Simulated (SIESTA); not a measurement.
**A short convergence ladder for LiI (I4mm, 2 atoms in the cell)**

```xyz
2
Lattice="0.0000 3.0250 3.0250 3.0250 0.0000 3.0250 3.0250 3.0250 0.0000" Properties=species:S:1:pos:R:3 pbc="T T T"
Li     0.0000     0.0000     0.0500
I      3.0250     3.0250     3.0250
```

Base method: GGA PBE, numerical atomic orbitals DZP, PseudoDojo PBE standard norm-conserving potentials (rewritten from UPF to PSML) in SIESTA 5.4.2.

Base settings: XC.functional = GGA; XC.authors = PBE; potentials = PseudoDojo PBE standard; PAO.BasisSize = DZP; PAO.EnergyShift = 0.005 Ry; MeshCutoff = 300 Ry; kgrid.MonkhorstPack = 7 7 7; OccupationFunction = FD; ElectronicTemperature = 0.05 eV; PAO.Polarization.NonPerturbative = true.

**The width of Fermi-Dirac smearing**

The mesh stays at the base's, so the ladder's end is converged at best in this setting alone.

Only quantities that move along the ladder and can be compared are tabulated.

```csv
ElectronicTemperature,free energy less the last step's (meV/atom),pressure (GPa),gap on the mesh (eV)
1 eV,-160.08,0.93,4.457
0.5 eV,-3.69,-0.08,4.402
0.2 eV,0.00,-0.11,4.400
0.1 eV,0.00,-0.12,4.400
0.02 eV,0.00,-0.12,4.400
```

Widest ElectronicTemperature that holds the gap on the mesh within 0.01 eV of the last step, with all finer ones: 0.5 eV; the step before is off by 0.058 eV.

Widest ElectronicTemperature that holds the free energy within 0.5 meV/atom of the last step, with all finer ones: 0.2 eV; the step before is off by 3.7 meV/atom.

Widest ElectronicTemperature that holds the pressure within 0.05 GPa of the last step, with all finer ones: 0.5 eV; the step before is off by 1.0 GPa.

On the base run: the starting cell has typed, rounded lattice constants, without a prior relaxation at this level. Its lattice was rescaled by up to half a per cent. One atom was moved a little off its site on purpose. Spin-orbit coupling is off. Values carry the incompleteness of an atom-centred basis.
